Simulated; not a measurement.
```yaml
crystal:
  lattice:
    - [4.38166, 0.00000, 0.00000]
    - [0.00000, 4.38166, 0.00000]
    - [0.00000, 0.00000, 44.80582]
  atoms:
    - { symbol: Cd, position: [0.00000, 0.00000, 0.00303] }
    - { symbol: Se, position: [0.50000, 0.00000, 0.03772] }
    - { symbol: Cd, position: [0.50000, 0.50000, 0.07239] }
    - { symbol: Se, position: [0.00000, 0.50000, 0.10692] }
    - { symbol: Cd, position: [0.00000, 0.00000, 0.14150] }
    - { symbol: Se, position: [0.50000, 0.00000, 0.17604] }
    - { symbol: Cd, position: [0.50000, 0.50000, 0.21063] }
    - { symbol: Se, position: [0.00000, 0.50000, 0.24520] }
    - { symbol: Cd, position: [0.00000, 0.00000, 0.27980] }
    - { symbol: Se, position: [0.50000, 0.00000, 0.31440] }
    - { symbol: Cd, position: [0.50000, 0.50000, 0.34902] }
    - { symbol: Se, position: [0.00000, 0.50000, 0.38363] }
    - { symbol: Cd, position: [0.00000, 0.00000, 0.41825] }
    - { symbol: Se, position: [0.50000, 0.00000, 0.45286] }
    - { symbol: Cd, position: [0.50000, 0.50000, 0.48746] }
    - { symbol: Se, position: [0.00000, 0.50000, 0.52206] }
    - { symbol: Cd, position: [0.00000, 0.00000, 0.55663] }
    - { symbol: Se, position: [0.50000, 0.00000, 0.59122] }
    - { symbol: Cd, position: [0.50000, 0.50000, 0.62576] }
    - { symbol: Se, position: [0.00000, 0.50000, 0.66034] }
    - { symbol: Cd, position: [0.00000, 0.00000, 0.69488] }
    - { symbol: Se, position: [0.50000, 0.00000, 0.72954] }
    - { symbol: Cd, position: [0.50000, 0.50000, 0.76423] }
    - { symbol: Te, position: [0.00000, 0.50000, 0.80404] }
    - { symbol: Cd, position: [0.00000, 0.00000, 0.84379] }
    - { symbol: Te, position: [0.50000, 0.00000, 0.88363] }
    - { symbol: Cd, position: [0.50000, 0.50000, 0.92347] }
    - { symbol: Te, position: [0.00000, 0.50000, 0.96322] }
```

Level of theory: PBE (plane waves to 420 eV, PAW). Spin–orbit coupling is left out; with elements this heavy it can move edges by tenths of an eV. Its k-point mesh 6×6×1, Fermi–Dirac width 0.01 eV.

Problem. This cell holds two materials in layers. Name them, and give its gap.

Solution. A (001) superlattice of 11 double layers of CdSe and 3 of CdTe (both in the zinc blende type), in-plane lattice that of CdSe; the cell holds Cd14Se11Te3 (CdSe held in this type, which need not be the stable form).
| Item | Result |
|---|---|
| strain of bulk CdTe held on this lattice, in plane and along the normal | -6.36 %, then +7.93 % |
| PBE gap of the superlattice over the mesh and listed points off it | 0.11 eV |
